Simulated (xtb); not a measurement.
xtb 6.7.1, GFN2-xTB: Mg(F)(hfac) ([F][Mg]1[O]C(=CC(=[O]->1)C(F)(F)F)C(F)(F)F), 16 atoms. The geometry is a generated start, not checked to be a minimum at this level.

```yaml
method: GFN2-xTB
"--acc": 1 (default)
"--etemp (K)": 300 (default)
detailed input (--input): "none: ANC optimiser, Lindh (1995) Hessian, microcycle=20, maxdispl=1.0, hlow=0.01 (default)"
basis_functions: 67
valence_electrons: 84
```

```xyz
16

Mg    -0.4235     2.3315     0.2237
F     -1.9493     1.7842    -0.3141
F     -1.9105    -0.6061     2.5085
C     -0.6105    -0.8592     2.3277
F     -0.4903    -2.1491     2.0108
F      0.0036    -0.6762     3.4975
C     -0.0466     0.0971     1.2592
C      0.2513    -0.4153     0.0029
C      0.6135     0.4403    -1.0317
C      0.8270    -0.2010    -2.4189
F      0.8577     0.7226    -3.3730
F      1.9906    -0.8676    -2.4561
F     -0.1350    -1.0742    -2.7212
O      0.8041     1.6692    -0.9718
O      0.0617     1.2789     1.6420
H      0.1562    -1.4750    -0.1855
```

The structure is relaxed from this start with --opt LEVEL for the levels crude, sloppy, loose, lax, normal, tight, vtight, extreme, once each. Up to the end of the extreme run atoms move by at most 0.24 Å along an axis.

### Question
Choose the cheapest level whose final energy lies within 1 meV of that of extreme.

### Answer
normal: 6 cycles against 46, ending 0.64 meV above.

```
level    cycles  energy above the extreme run (meV)  gradient norm (eV/Å)
-------  ------  ----------------------------------  --------------------
crude         1                                 1.9                  0.12
sloppy        1                                 1.9                  0.12
loose         1                                 1.9                  0.12
lax           1                                 1.9                  0.12
normal        6                                0.64                 0.026
tight         8                                0.56                 0.012
vtight       11                                0.55                0.0053
extreme      46                                   —                0.0020
```
